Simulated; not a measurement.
## What pressure 30 GPa does to KNbO3

Start from KNbO₃ in the cubic perovskite structure (space group Pm-3m, No. 221; a = 4.026 Å).

One thing is altered: a hydrostatic pressure of 30 GPa.

Calculations: PBE (PAW, scalar-relativistic without spin-orbit coupling). Settings: 8×8×8 k-points, 0.05 eV Fermi–Dirac smearing.

| quantity | base | changed | shift |
|---|---|---|---|
| volume per atom | 13.06 Å³ | 11.48 Å³ | -1.571 Å³ |
| density | 4.58 g/cm³ | 5.21 g/cm³ | +0.63 g/cm³ |
| lattice parameter a | 4.026 Å | 3.858 Å | -0.168 Å |
| shortest interatomic distance | 2.013 Å | 1.929 Å | -0.084 Å |
| enthalpy H = E + PV relative to the base's energy | – | +2.28 eV/atom | – |
| band gap | 1.53 eV | 1.78 eV | +0.25 eV |
| gap character | indirect, R → Γ | indirect, R → Γ | – |
| smallest direct gap | 2.18 eV | 2.37 eV | +0.184 eV |
| width of the top valence band | 1.06 eV | 1.22 eV | +0.16 eV |

Final structure:

```
CELL_PARAMETERS angstrom
      3.85798     0.00000     0.00000
      0.00000     3.85798     0.00000
      0.00000     0.00000     3.85798
ATOMIC_POSITIONS crystal
  K  0.00000 0.00000 0.00000
  Nb 0.50000 0.50000 0.50000
  O  0.00000 0.50000 0.50000
  O  0.50000 0.50000 0.00000
  O  0.50000 0.00000 0.50000
```

Load acts through the strain it causes; cell and atoms are relaxed under it. Stability against distortions was not tested. Competing high-pressure phases were not computed. Many cubic perovskites are stable only at high temperature; tilts and polar distortions were not tested. This is not the structure that KNbO3 has at room temperature and ambient pressure.
